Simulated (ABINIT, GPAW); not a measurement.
An ABINIT input for a self-consistent single point of Sn (P-1, 2 atoms in the cell) (DFT, PBE, plane waves, norm-conserving pseudopotentials (PseudoDojo nc-sr-05 PBE standard)):

```
# Sn, PseudoDojo nc-sr-05 PBE standard
pp_dirpath "./"
pseudos "Sn.upf"
acell 3*1.0
rprim
        -5.5085516533    5.5085516533    3.0046645382
         5.5085516533   -5.5085516533    3.0046645382
         5.5085516533    5.5085516533   -3.0046645382
natom 2
ntypat 1
znucl 50
typat 1 1
xred
         0.2558800000    0.7468560000    0.5021690000
         0.9941200000    0.0031440000    0.9978310000
ecut 36
occopt 7
tsmear 0.1 eV
nband 19
kptopt 1
ngkpt 8 8 8
nshiftk 1
shiftk 0 0 0
nstep 60
tolvrs 1.0e-12
prtwf 0
prtden 0
```

**Question.** Give the GPAW input for the same structure, mesh, smearing and functional.

**Answer.** This is the input that was run; spellings and numerical settings could be chosen otherwise.

```python
from ase import Atoms
from ase.units import GPa
from gpaw import GPAW, PW

atoms = Atoms(['Sn', 'Sn'],
              cell=[[-2.915000, 2.915000, 1.590000],
                    [2.915000, -2.915000, 1.590000],
                    [2.915000, 2.915000, -1.590000]],
              scaled_positions=[[0.255880, 0.746856, 0.502169],
                                [-0.005880, 0.003144, -0.002169]],
              pbc=True)

calc = GPAW(mode=PW(550),
            xc='PBE',
            kpts={'size': (8, 8, 8), 'gamma': True},
            occupations={'name': 'methfessel-paxton', 'width': 0.1, 'order': 0},
            nbands=-6,
            convergence={'density': 1e-05},
            symmetry={'symmorphic': False, 'tolerance': 0.0005},
            maxiter=120,
            txt='-')

atoms.calc = calc

energy = atoms.get_potential_energy()
print('Energy (eV):', round(energy, 6))
forces = atoms.get_forces()
print('Forces (eV/Ang):')
print(forces.round(5))
stress = atoms.get_stress()
print('Stress (GPa, Voigt):', (stress / GPa).round(4))
```

Basis settings and potentials, where a program has them, do not carry over. This input uses DFT PBE, plane waves, GPAW PAW datasets PBE (gpaw-data 1.0.1).

The starting cell has typed, rounded lattice constants, without a prior relaxation at this level. For this run, on top of that: atoms moved at random.
